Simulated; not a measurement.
Bond-angle distributions (per cent of the angles at each element, bins of 10°) of a relaxed model of amorphous Si$_{36}$N$_{48}$ at 2.87 g/cm³. Level of theory: PBE, scalar-relativistic without spin-orbit coupling (plane waves to 420 eV, PAW).

The cell was made by melting and quenching with the CHGNet potential and then relaxed with DFT. N atoms were pushed apart under 1.9 Å during the dynamics, to hinder bonds among them. The hot cell started wider than the set density and was brought back towards it in steps. It is the lowest in DFT energy of 2 quenches. It is a model cell: composition and starting density were chosen by hand, and all elements were melted together. No dispersion term was used. Its density started from a set value of 2.87 and ended at 2.87 g/cm³. The simulated quench (nominally 600 K/ps over its main leg) is rapid and tends to freeze in more defects than a deposited or slowly cooled glass has. Values belong to this one cell and scatter from quench to quench. The volume was held where the preparation left it, at a PBE pressure of -1.4 GPa (tension). Stress components on the final sampling reach 3.6 GPa.

Neighbours within Si-Si 2.60 Å, Si-N 2.16 Å, N-N 1.70 Å count as bonded. Two cations that share two anions don't count as bonded, nor two that share one unless they lie closer than Si-Si 2.38 Å.

| angle (°) | at Si | at N |
|---|---|---|
| 50-60 | 0 | 0 |
| 60-70 | 0 | 0 |
| 70-80 | 0 | 3 |
| 80-90 | 11 | 9 |
| 90-100 | 14 | 9 |
| 100-110 | 28 | 11 |
| 110-120 | 27 | 21 |
| 120-130 | 13 | 23 |
| 130-140 | 4 | 11 |
| 140-150 | 1 | 9 |
| 150-160 | 0 | 3 |
| 160-170 | 0 | 1 |
| 170-180 | 0 | 0 |

They go with these counts of neighbours within the cut-offs, cation contacts included: Si mean 4.1, most often 4; N mean 3.0, most often 3.
